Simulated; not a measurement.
Starting geometry of a relaxation of a model of amorphous Ga$_{24}$O$_{38}$Ti, as a machine-learned potential (CHGNet) left it. It is a model cell: composition and starting density were chosen by hand, and all elements were melted together.

```yaml
crystal:
  lattice:
    - [9.22667, 0.00000, 0.00000]
    - [0.00000, 9.22667, 0.00000]
    - [0.00000, 0.00000, 9.22667]
  atoms:
    - { symbol: Ga, position: [0.93685, 0.12145, 0.02667] }
    - { symbol: Ga, position: [0.87304, 0.02095, 0.73402] }
    - { symbol: Ga, position: [0.19422, 0.12140, 0.54223] }
    - { symbol: Ga, position: [0.14627, 0.51334, 0.47716] }
    - { symbol: Ga, position: [0.80480, 0.29837, 0.25419] }
    - { symbol: Ga, position: [0.51276, 0.55988, 0.56026] }
    - { symbol: Ga, position: [0.47366, 0.76857, 0.96167] }
    - { symbol: Ga, position: [0.53664, 0.20572, 0.69127] }
    - { symbol: Ga, position: [0.63712, 0.85279, 0.60844] }
    - { symbol: Ga, position: [0.90859, 0.65268, 0.66565] }
    - { symbol: Ga, position: [0.69478, 0.46974, 0.85592] }
    - { symbol: Ga, position: [0.28624, 0.76425, 0.67582] }
    - { symbol: Ga, position: [0.04876, 0.86761, 0.45802] }
    - { symbol: Ga, position: [0.98412, 0.65440, 0.22378] }
    - { symbol: Ga, position: [0.79335, 0.79612, 0.00528] }
    - { symbol: Ga, position: [0.04194, 0.31857, 0.75166] }
    - { symbol: Ga, position: [0.69187, 0.63394, 0.31781] }
    - { symbol: Ga, position: [0.18765, 0.24704, 0.19786] }
    - { symbol: Ga, position: [0.25623, 0.94190, 0.20846] }
    - { symbol: Ga, position: [0.26285, 0.05019, 0.88020] }
    - { symbol: Ga, position: [0.14211, 0.59217, 0.91919] }
    - { symbol: Ga, position: [0.57978, 0.11318, 0.03316] }
    - { symbol: Ga, position: [0.34997, 0.58028, 0.20574] }
    - { symbol: Ga, position: [0.38944, 0.37750, 0.95558] }
    - { symbol: O, position: [0.81378, 0.82133, 0.70749] }
    - { symbol: O, position: [0.59558, 0.35073, 0.98522] }
    - { symbol: O, position: [0.56689, 0.40838, 0.69417] }
    - { symbol: O, position: [0.10504, 0.68331, 0.74525] }
    - { symbol: O, position: [0.58741, 0.92296, 0.42694] }
    - { symbol: O, position: [0.09646, 0.33531, 0.55218] }
    - { symbol: O, position: [0.33779, 0.36503, 0.15240] }
    - { symbol: O, position: [0.16204, 0.13884, 0.73958] }
    - { symbol: O, position: [0.75682, 0.14712, 0.12146] }
    - { symbol: O, position: [0.65849, 0.65019, 0.94356] }
    - { symbol: O, position: [0.99313, 0.26496, 0.16441] }
    - { symbol: O, position: [0.83317, 0.49425, 0.26751] }
    - { symbol: O, position: [0.43109, 0.17014, 0.87689] }
    - { symbol: O, position: [0.35214, 0.58799, 0.97893] }
    - { symbol: O, position: [0.15958, 0.54590, 0.27754] }
    - { symbol: O, position: [0.40922, 0.17093, 0.53958] }
    - { symbol: O, position: [0.17591, 0.07517, 0.06018] }
    - { symbol: O, position: [0.91991, 0.94257, 0.93541] }
    - { symbol: O, position: [0.98290, 0.64891, 0.02271] }
    - { symbol: O, position: [0.37911, 0.78616, 0.16491] }
    - { symbol: O, position: [0.31178, 0.86043, 0.86542] }
    - { symbol: O, position: [0.21250, 0.10771, 0.33907] }
    - { symbol: O, position: [0.67935, 0.23076, 0.39398] }
    - { symbol: O, position: [0.50642, 0.55405, 0.33552] }
    - { symbol: O, position: [0.49213, 0.73729, 0.69259] }
    - { symbol: O, position: [0.18209, 0.39601, 0.88111] }
    - { symbol: O, position: [0.89907, 0.20333, 0.83701] }
    - { symbol: O, position: [0.69880, 0.64540, 0.52176] }
    - { symbol: O, position: [0.66696, 0.05503, 0.68904] }
    - { symbol: O, position: [0.23466, 0.90146, 0.53926] }
    - { symbol: O, position: [0.79662, 0.76819, 0.21215] }
    - { symbol: O, position: [0.99813, 0.66536, 0.48178] }
    - { symbol: O, position: [0.45697, 0.08190, 0.19425] }
    - { symbol: O, position: [0.61265, 0.91854, 0.97765] }
    - { symbol: O, position: [0.87494, 0.47787, 0.75868] }
    - { symbol: O, position: [0.31028, 0.58094, 0.56447] }
    - { symbol: O, position: [0.97181, 0.02860, 0.54860] }
    - { symbol: O, position: [0.08146, 0.84413, 0.26220] }
    - { symbol: Ti, position: [0.53092, 0.10160, 0.38217] }
```

Level of theory: PBE, scalar-relativistic without spin-orbit coupling (plane waves to 420 eV, PAW). Sampling: the zone centre alone; Fermi-Dirac width 0.02 eV; no spin polarisation. The cell may change its shape at fixed volume.

Bonds are counted up to Ga-Ga 2.68 Å, Ga-O 2.28 Å, Ga-Ti 2.90 Å, O-O 1.58 Å, O-Ti 2.49 Å, Ti-Ti 3.12 Å. Two cations that share two anions don't count as bonded, nor two that share one unless they lie closer than Ga-Ga 2.61 Å, Ga-Ti 2.82 Å, Ti-Ti 3.04 Å.

**Question.** What does the relaxation do?

**Answer.** The energy falls by 41 meV/atom in 28 steps, and the largest force component goes from 0.37 to 0.024 eV/Å. The calculation finished and met its thresholds. Stress components of up to 0.3 GPa stay. Mean coordination at one set of cut-offs (metal atoms count anions alone where O, N, F or Cl are present): Ga 4.62 to 4.50, O 3.03 to 2.97, Ti 4.00 to 5.00.

**Question.** How do the atoms move (Å, apart from the cell's own change and a common shift)?

**Answer.** 
```csv
atom,dx,dy,dz
O61,0.07,0.48,-1.20
Ga14,-0.09,-1.15,-0.31
Ga5,0.20,-0.71,0.66
O32,-0.94,-0.26,0.08
O36,0.22,-0.57,0.65
O38,0.08,-0.05,-0.84
O55,0.15,-0.70,-0.08
O51,-0.35,0.35,0.46
O33,0.29,-0.36,0.44
O44,0.08,-0.41,-0.48
O62,0.62,0.00,0.01
O37,-0.46,0.18,-0.33
O46,0.37,0.46,0.00
Ga19,0.37,-0.17,-0.39
Ga2,-0.13,0.12,0.53
Ga17,0.22,-0.37,0.29
O25,0.18,0.38,-0.30
Ti63,-0.49,0.16,0.06
Ga13,0.20,0.17,-0.42
Ga3,-0.20,0.31,-0.26
O54,-0.24,0.34,0.17
O29,-0.37,0.11,0.23
Ga22,0.21,-0.13,0.36
O47,-0.38,-0.03,-0.18
Ga9,-0.05,0.40,0.11
O35,0.11,0.36,-0.18
O26,-0.04,-0.41,-0.01
Ga11,0.19,-0.33,0.04
O39,0.10,-0.31,0.20
Ga20,-0.35,0.09,-0.11
Ga8,-0.32,0.16,0.10
O31,0.11,0.22,-0.26
Ga15,0.11,-0.24,0.19
O53,-0.06,0.25,0.19
O40,-0.18,0.24,0.09
Ga10,-0.01,0.17,-0.25
Ga18,0.17,0.08,-0.23
O34,0.19,-0.22,-0.08
Ga7,0.10,-0.18,-0.22
Ga6,0.10,0.23,0.15
O48,0.05,0.02,0.28
O50,-0.22,-0.12,0.13
O30,0.02,0.14,0.25
Ga23,0.07,-0.12,0.24
O60,0.04,0.26,0.00
O43,0.19,-0.13,0.08
O56,0.04,0.24,-0.05
O42,-0.07,0.01,0.23
Ga1,0.03,0.13,0.18
O49,0.11,0.19,0.00
O58,0.04,-0.12,0.18
Ga16,-0.17,0.11,0.06
O27,0.02,0.11,0.18
O45,0.02,0.13,-0.15
O59,0.03,0.14,-0.12
O57,-0.05,-0.15,-0.05
Ga12,-0.04,0.15,0.05
Ga4,0.03,0.15,0.04
O52,0.15,0.02,0.03
Ga21,-0.01,0.04,-0.14
Ga24,-0.02,-0.03,-0.14
O28,-0.04,0.12,-0.06
O41,-0.02,0.07,-0.09
```
